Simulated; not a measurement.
What a tighter setting buys: basis.ecutwfc, Ba2HfS4 (I4/mmm, 7 atoms in the cell)

Cell: a = 8.6641 Å, b = 8.6641 Å, c = 8.6641 Å, α = 146.82°, β = 146.82°, γ = 47.63°.

Method: LDA (PW92), default PAW files made with PBE (plane waves).

Base settings: basis.ecutwfc = 420 eV; kpoints.mp_grid.grid = 6 6 6; hamiltonian.xc = lda; hamiltonian.pseudopotentials = {kind: paw} (the program's default PAW files); scf.occupations.method = fixed.

Misses are taken against the tightest run, 840 eV, which need not be fully converged itself. The energy is the free energy per atom.

The count of work is k-points × plane waves × bands × iterations; it is no time, and leaves out set-up, grids and terms that scale otherwise. 

The program's pressure holds its estimate of the finite-basis (Pulay) stress, which hides part of the cutoff error; the uncorrected pressure shows it.

The starting cell comes from a database of computed structures (which also holds hypothetical and non-ambient phases and stackings), without a prior relaxation at this level. In the base run, with a pressure of about -4 GPa the cell is away from its equilibrium volume at this level. The program's pressure includes its estimate of the finite-basis (Pulay) stress.

| basis.ecutwfc | energy less reference (meV/atom) | pressure less reference (GPa) | largest difference in the force on any atom (eV/Å) | uncorrected pressure less reference (GPa) | count of work / reference |
|---|---|---|---|---|---|
| 170 eV | 3059.14 | -1.33 | 0.343 | -66.44 | 0.093 |
| 210 eV | 859.44 | -0.08 | 0.029 | -22.27 | 0.13 |
| 250 eV | 222.70 | 0.01 | 0.003 | -7.77 | 0.16 |
| 295 eV | 36.38 | 0.04 | 0.009 | -1.75 | 0.21 |
| 335 eV | 6.02 | 0.03 | 0.007 | -0.31 | 0.25 |
| 380 eV | 1.26 | 0.01 | 0.002 | -0.03 | 0.30 |
| 420 eV | 0.70 | 0.00 | 0.000 | -0.01 | 0.35 |
| 485 eV | 0.40 | 0.00 | 0.000 | -0.01 | 0.44 |
| 545 eV | 0.21 | 0.00 | 0.000 | 0.00 | 0.52 |
| 630 eV | 0.09 | 0.00 | 0.000 | 0.00 | 0.65 |
| 735 eV | 0.04 | 0.00 | 0.000 | 0.00 | 0.82 |
| 840 eV | 0.00 | 0.00 | 0.000 | 0.00 | 1.0 |

Coarsest setting among those run that, with all tighter ones, holds the energy within 10 meV/atom of the reference: 335 eV, off by 6.0 meV/atom; it needs 0.25 of the reference's count of work.

Coarsest setting among those run that, with all tighter ones, holds the energy within 1 meV/atom of the reference: 420 eV, off by 0.70 meV/atom; it needs 0.35 of the reference's count of work.

The step from 210 eV to 545 eV: it takes the miss in the energy from 860 to 0.21 meV/atom, for 4.2 times the count of work.

Keys are those of the program.
